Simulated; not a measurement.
Consider interstitial H in cubic BaSnO3, charge state +1. All values below come from PBE, PAW (plane waves to 420 eV).

Settings: 60 host sites, the relaxed PBE lattice, one k-point at (0.250, 0.250, 0.250), smearing 0.05 eV, spin-restricted, no image-charge correction. Energies are static. Spin-orbit coupling is left out. PBE gaps are too small, and in this host the defect's levels may merge with the bands. The host phase is not the lowest at 0 K, so the defect can set off distortions of the whole cell. The charge state is imposed; whether it is stable for some Fermi level was not computed. Sites that were not tried may lie lower. The start lies 0.032 eV above the lowest site run (PBE).

Barriers: single points on a 2×2×2 k-point mesh shifted by half a step at the bands' geometries.

The step: H moves alone to another site. Atoms about the jump, Cartesian Å from the middle of the jump, before and after:

```csv
atom,x0,y0,z0,x1,y1,z1
H1,-0.49,0.49,0.00,0.49,-0.49,0.00
O2,0.49,0.48,-0.02,0.48,0.49,-0.02
Ba3,-1.68,-1.73,-0.02,-1.73,-1.68,-0.02
Sn4,0.52,0.49,2.18,0.49,0.52,2.18
Sn5,0.51,0.50,-2.22,0.50,0.51,-2.22
O6,-1.55,0.56,1.86,-1.58,0.43,2.07
O7,0.43,-1.58,2.07,0.56,-1.55,1.86
O8,0.56,-1.58,-2.12,0.44,-1.56,-1.93
O9,-1.56,0.44,-1.93,-1.58,0.56,-2.12
Ba10,-1.67,2.72,-0.03,-1.62,2.59,-0.02
Ba11,2.59,-1.62,-0.02,2.72,-1.67,-0.03
O12,2.57,0.56,-2.11,2.57,0.43,-2.09
O13,0.43,2.57,-2.09,0.56,2.57,-2.11
O14,0.57,2.57,2.05,0.43,2.57,2.08
O15,2.57,0.43,2.08,2.57,0.57,2.05
```

### Question
Give the saddle-point geometry and the barrier.

### Answer

```
atom      x      y      z
----  -----  -----  -----
H1    -0.11  -0.10  -0.02
O2     0.58   0.58  -0.02
Ba3   -1.77  -1.76  -0.02
Sn4    0.52   0.53   2.19
Sn5    0.52   0.53  -2.24
O6    -1.55   0.48   1.94
O7     0.51  -1.55   1.94
O8     0.48  -1.55  -2.01
O9    -1.55   0.51  -2.01
Ba10  -1.61   2.61  -0.02
Ba11   2.60  -1.60  -0.03
O12    2.58   0.50  -2.14
O13    0.52   2.59  -2.13
O14    0.49   2.59   2.11
O15    2.58   0.53   2.11
```
It lies 0.20 eV above the start and 0.20 eV above the end. The saddle point's order was not checked, and it lies on a symmetry element of the cell, where a band can be held.
